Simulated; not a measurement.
## SnSe, pressure series

Consider SnSe in the GeS type structure (space group Pnma, No. 62; layered, stacked along the Cartesian x axis).

```yaml
crystal:
  lattice:
    - [11.53579, 0.00000, 0.00000]
    - [0.00000, 4.12093, 0.00000]
    - [0.00000, 0.00000, 4.57816]
  atoms:
    - { symbol: Sn, position: [0.11799, 0.25000, 0.11649] }
    - { symbol: Sn, position: [0.38201, 0.75000, 0.61649] }
    - { symbol: Sn, position: [0.88201, 0.75000, 0.88351] }
    - { symbol: Sn, position: [0.61799, 0.25000, 0.38351] }
    - { symbol: Se, position: [0.85352, 0.25000, 0.48533] }
    - { symbol: Se, position: [0.64648, 0.75000, 0.98533] }
    - { symbol: Se, position: [0.14648, 0.75000, 0.51467] }
    - { symbol: Se, position: [0.35352, 0.25000, 0.01467] }
```

Cell and atoms are relaxed at each pressure.

All numbers come from r2SCAN+rVV10 (plane waves to 500 eV, PAW, scalar-relativistic without spin-orbit coupling).

Computed cases, in order: 0 GPa (base); pressure 0.9 GPa; pressure 2.1 GPa; pressure 4.5 GPa; pressure 9 GPa; pressure 15 GPa.

Problem. Between which two neighbouring cases does the band gap open or close?

Solution. Between pressure 4.5 GPa (0.31 eV) and pressure 9 GPa (zero). The whole series: 0 GPa (base): 0.89 eV; pressure 0.9 GPa: 0.79 eV; pressure 2.1 GPa: 0.67 eV; pressure 4.5 GPa: 0.31 eV; pressure 9 GPa: zero; pressure 15 GPa: zero.

A case with no gap was solved on a k-mesh chosen for an insulator, which is coarse for it. Load acts through the strain it causes; cell and atoms are relaxed under it. No phonon test of stability was made. High-pressure phases other than those this relaxation reaches were not computed. All final runs are without spin polarisation. Along this pressure series the atoms shift steadily towards more symmetric positions, and between 9 GPa and 15 GPa the space group changes from Pnma to Cmcm (No. 63). A zero or small gap of SnSe under pressure 9 GPa and SnSe under pressure 15 GPa can be the functional's error rather than a property of the material.

The program is a quantum-chemistry and plane-wave code.
